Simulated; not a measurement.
**K2NaRhF6: element substitutions**

The parent structure is K2NaRhF6 (space group Fm-3m, No. 225; a = 8.332 Å).

Each row replaces one element on all its sites; cell and atoms are relaxed.

Method: DFT with r2SCAN, PAW potentials and a 500 eV plane-wave cutoff, scalar-relativistic without spin-orbit coupling.

| case | density | band gap |
|---|---|---|
| base | 3.65 g/cm³ | 2.65 eV |
| Na → Li | 3.89 g/cm³ | 2.56 eV |
| Na → Cs | 3.46 g/cm³ | 2.89 eV |
| K → Ca | 3.63 g/cm³ | zero |

The magnetic state is the one reached from the starting moments; the real material's order can differ, and small cells can't hold many antiferromagnetic ones. Whether these cells are dynamically stable was not tested. As relaxed here, CsK2RhF6 and NaCa2RhF6 are hypothetical phases, not in the database extracts checked. For K2LiRhF6 in this form, whether it has been made was not checked. No Hubbard U is applied, and correlation can decide whether such a compound is a metal.
